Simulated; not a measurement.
Related cells compared by their Bader charge of Si.

Cell A: a slab of GaAs (zinc blende, F-43m) cut along (111), 40 atoms, hexagonal cell of 8.13 Å (57.2 Å²), symmetry Cm within 0.02 Å, 14.7 Å thick under 16 Å of vacuum, in-plane vectors held at the crystal's; planes from bottom to top: Ga | As4 | Ga4 | As4 | Ga4 | As4 | Ga4 | As4 | Ga4 | Ga2SiAs4, its two faces unlike (dipole correction applied); added, foreign or displaced atoms, below the bottom plane and within the planes: Si bound to 3 As at 2.34–2.44 Å; two times Ga bound to 3 As at 2.41–2.56 Å; Ga bound to 3 As at 2.55 Å; spin state with PBE: no moments, k-point mesh 3×3×1.
```
CELL_PARAMETERS angstrom
      8.12724     0.00000     0.00000
      4.06362     7.03840     0.00000
      0.00000     0.00000    30.93732
ATOMIC_POSITIONS crystal
  As 0.99978 0.00011 0.28125
  Ga 0.15702 0.15721 0.31714
  As 0.16687 0.16664 0.39712
  Ga 0.33310 0.33345 0.42244
  As 0.33318 0.33341 0.50310
  Ga 0.99943 0.00029 0.52733
  As 0.99772 0.00114 0.60858
  Ga 0.16911 0.16141 0.63613
  As 0.18729 0.17115 0.71928
  As 0.01866 0.49067 0.28760
  Ga 0.15702 0.68576 0.31714
  As 0.16687 0.66649 0.39712
  Ga 0.33934 0.83033 0.42098
  As 0.33569 0.83215 0.50198
  Ga 0.00050 0.49975 0.52992
  As 0.00175 0.49913 0.61110
  Ga 0.16911 0.66949 0.63613
  As 0.18729 0.64156 0.71928
  Si 0.31594 0.84203 0.71668
  As 0.49140 0.01798 0.28814
  Ga 0.68627 0.15687 0.31751
  As 0.66711 0.16645 0.39762
  Ga 0.83088 0.33965 0.42112
  As 0.83299 0.33642 0.50220
  Ga 0.50075 0.99927 0.52860
  As 0.50095 0.00002 0.60917
  Ga 0.66499 0.16751 0.63773
  As 0.62009 0.18996 0.71996
  Ga 0.84137 0.30477 0.72165
  As 0.49140 0.49062 0.28814
  Ga 0.66728 0.66636 0.30294
  As 0.66685 0.66657 0.38908
  Ga 0.83088 0.82947 0.42112
  As 0.83299 0.83059 0.50220
  Ga 0.50075 0.49997 0.52860
  As 0.50095 0.49902 0.60917
  Ga 0.66467 0.66766 0.63511
  As 0.66238 0.66881 0.71825
  Ga 0.84137 0.85386 0.72165
  Ga 0.33469 0.33266 0.24739
```

Cell B: a slab of GaAs (zinc blende, F-43m) cut along (111), 40 atoms, hexagonal cell of 8.13 Å (57.2 Å²), symmetry Cm within 0.02 Å, 14.9 Å thick under 16 Å of vacuum, in-plane vectors held at the crystal's; planes from bottom to top: Ga | As4 | Ga3Si | As4 | Ga4 | As4 | Ga4 | As4 | Ga4 | Ga3As4, its two faces unlike (dipole correction applied); added, foreign or displaced atoms, below the bottom plane and within the planes: Si bound to 4 As at 2.41–2.45 Å; three times Ga bound to 3 As at 2.43–2.52 Å; Ga bound to 3 As at 2.67–2.68 Å; spin state with PBE: no moments, k-point mesh 3×3×1.
```
CELL_PARAMETERS angstrom
      8.12724     0.00000     0.00000
      4.06362     7.03840     0.00000
      0.00000     0.00000    30.93732
ATOMIC_POSITIONS crystal
  As 0.00661 0.00661 0.28416
  Si 0.16200 0.16200 0.31776
  As 0.16658 0.16658 0.39564
  Ga 0.33427 0.33427 0.42217
  As 0.33289 0.33289 0.50232
  Ga 0.00014 0.00014 0.52884
  As 0.00032 0.00032 0.60946
  Ga 0.16693 0.16693 0.63795
  As 0.18612 0.18612 0.71963
  As 0.01530 0.48399 0.28823
  Ga 0.16816 0.67564 0.31656
  As 0.16636 0.66638 0.39657
  Ga 0.33742 0.82922 0.42144
  As 0.33447 0.83384 0.50201
  Ga 0.00029 0.50017 0.52912
  As 0.00208 0.49915 0.60922
  Ga 0.16715 0.66668 0.63772
  As 0.18621 0.62805 0.71940
  Ga 0.30907 0.84560 0.72136
  As 0.48399 0.01530 0.28823
  Ga 0.67564 0.16816 0.31656
  As 0.66638 0.16636 0.39657
  Ga 0.82922 0.33742 0.42144
  As 0.83384 0.33447 0.50201
  Ga 0.50017 0.00029 0.52912
  As 0.49915 0.00208 0.60922
  Ga 0.66668 0.16715 0.63772
  As 0.62805 0.18621 0.71940
  Ga 0.84560 0.30907 0.72136
  As 0.49304 0.49304 0.28379
  Ga 0.66221 0.66221 0.30911
  As 0.66690 0.66690 0.39176
  Ga 0.83199 0.83199 0.42188
  As 0.83279 0.83279 0.50238
  Ga 0.50000 0.50000 0.52847
  As 0.49922 0.49922 0.60879
  Ga 0.66666 0.66666 0.63397
  As 0.66670 0.66670 0.71556
  Ga 0.84559 0.84559 0.72115
  Ga 0.33046 0.33046 0.23965
```

Plane-wave PAW calculations with the program, its PAW set soft_1, cutoff 420 eV. The structures are at rest with PBE, within the held lattices. Neutral cells; Fermi-Dirac smearing of at most 0.05 eV in the solids, energies taken to zero width. Larger cells are relaxed from a start prepared with the learned potential CHGNet, on a coarser mesh till forces fall under 0.03 eV/Å, which some starts already meet. Cells are local rest points, mostly with their start's symmetry. No correction for cell size. A dispersion term ran beside these levels; it doesn't touch the electrons. Electrons of density maxima off the nuclei are shared among the atoms. Mean over the atoms, with the range where they differ; positive means electrons lost.

Give the Bader charge of Si (e) at the level PBE, cell by cell.


| system | PBE |
|---|---|
| A | 0.61 |
| B | 0.80 |

With PBE the value of B exceeds that of A by 0.19 e.
